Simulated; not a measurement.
K2S: uniaxial strain ε_zz = +3.00 %

The reference is K2S in the anti-fluorite structure (space group Fm-3m, No. 225; a = 7.462 Å). Axes: x, y, z lie along the cube axes.

Now apply this change: the cell is stretched by 3.00 % along z with no lateral relaxation; the atoms relax in the strained cell.

Calculations: plane-wave PAW DFT at the PBE level (unnamed code 420 eV), no spin-orbit coupling. Settings: 8×8×8 k-points, 0.05 eV Fermi–Dirac smearing.

Volume per atom: 35.66 Å³ (base 34.62 Å³)
Space group: I4/mmm (No. 139) (base Fm-3m (No. 225))
Shortest interatomic distance: 3.264 Å (base 3.231 Å)
Energy relative to the base (free energy F): +3.2 meV/atom
Band gap: 2.22 eV (base 2.32 eV)
Gap character: indirect, M → Γ
Smallest direct gap: 2.39 eV (base 2.50 eV)
Electron mass: 0.36 mₑ (at Γ) (base 0.36 mₑ (at Γ))
Valley order (the lowest conduction-band minima on the path, energy above the VBM, named in the base's zone): Γ 2.22 eV; X along [001] 3.43 eV; X along [100] 3.48 eV (base Γ 2.32 eV; X along ⟨100⟩ 3.50 eV)
Stress (xx, yy, zz, yz, xz, xy; compression positive): (-0.27, -0.27, -0.98, 0.00, 0.00, 0.00) GPa

Masses are band curvatures over ±0.01 Å⁻¹ around the edge. Whether these cells are dynamically stable was not tested. k-point labels follow each cell's own Brillouin zone.
